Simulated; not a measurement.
TlBr under a change: biaxial strain −0.50 %, plane normal [001], relaxed out of plane

Consider TlBr in the CsCl type structure (space group Pm-3m, No. 221; a = 3.915 Å). Axes: x, y, z lie along the cube axes.

One thing is altered: biaxial strain −0.50 %, plane normal [001], relaxed out of plane (Cartesian); in-plane vectors clamped, the third vector and the atoms free.

Method: PBEsol (PAW, no spin-orbit coupling). Γ-centred 9×9×9 mesh, Fermi–Dirac width 0.05 eV.

The volume per atom shrinks by 0.17 Å³ (29.99 Å³ → 29.82 Å³) and the space group becomes P4/mmm (No. 123) (base: Pm-3m (No. 221)). The shortest interatomic distance shrinks by 0.6 pm, from 339.0 pm to 338.4 pm and the energy stays essentially unchanged. The pressure (mean of the normal stresses, compression positive) goes from zero to 0.15 GPa and the band gap decreases by 0.06 eV, from 1.59 eV to 1.53 eV. The gap character is indirect, Z → X and the smallest direct gap decreases by 0.03 eV, from 1.59 eV to 1.56 eV. The electron mass goes from 0.14 mₑ along k, 0.20 mₑ across (at X) to 0.13 mₑ along k, 0.20 mₑ across (at X) and the valley order (the lowest conduction-band minima on the path, energy above the VBM, named in the base's zone) goes from X along ⟨100⟩ 1.59 eV; R along ⟨111⟩ 1.81 eV to X along [010] 1.53 eV; X along [001] 1.59 eV; R along [111] 1.74 eV. The out-of-plane strain comes out as +0.43 % and the mean in-plane stress (compression positive) amounts to +0.2 GPa.

Final structure (turned so that z lies along the plane normal):

```
TlBr
1.0
    3.89496     0.00000     0.00000
    0.00000     3.89496     0.00000
    0.00000     0.00000     3.93127
Tl Br
1 1
Direct
  0.00000   0.00000   0.00000
  0.50000   0.50000   0.50000
```

Spin-orbit coupling, missing from the scalar runs, can matter with Tl. Masses are band curvatures over ±0.01 Å⁻¹ around the edge. Along k means along the line from Γ to the band edge. No phonon test of stability was made. k-point labels follow each cell's own Brillouin zone.
